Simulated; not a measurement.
# Pressure series in BaHCl

Consider BaHCl (space group P4/nmm, No. 129; a = 4.4182 Å, c = 7.2675 Å).

Cell and atoms are relaxed at each pressure.

All numbers come from PBE (plane waves to 420 eV, PAW, without spin-orbit coupling).

| variant | c/a ratio | band gap | density |
|---|---|---|---|
| base | 1.645 | 3.46 eV | 4.07 g/cm³ |
| pressure −2 GPa | 1.667 | 3.66 eV | 3.79 g/cm³ |
| pressure −1 GPa | 1.654 | 3.56 eV | 3.94 g/cm³ |
| pressure 3 GPa | 1.620 | 3.19 eV | 4.40 g/cm³ |
| pressure 7 GPa | 1.588 | 2.87 eV | 4.76 g/cm³ |
| pressure 15 GPa | 1.542 | 2.35 eV | 5.31 g/cm³ |
| pressure 30 GPa | 1.504 | 1.61 eV | 6.07 g/cm³ |
| pressure 50 GPa | 1.487 | 0.83 eV | 6.82 g/cm³ |
| pressure 75 GPa | 1.481 | zero | 7.57 g/cm³ |
| pressure 100 GPa | [?] | zero | [?] |

Q: Complete the table.

A: 
- pressure 100 GPa, c/a ratio: 1.484
- pressure 100 GPa, density: 8.22 g/cm³

A case with no gap was solved on a k-mesh chosen for an insulator, which is coarse for it. Load acts through the strain it causes; cell and atoms are relaxed under it. Stability against distortions was not tested. No other phases were tried under pressure. All final runs are without spin polarisation. Gaps under 0.05 eV, about the width of the smearing, are given as zero. A zero or small gap of BaHCl under pressure 75 GPa and BaHCl under pressure 100 GPa can be the functional's error rather than a property of the material.

The program is a first-principles code.
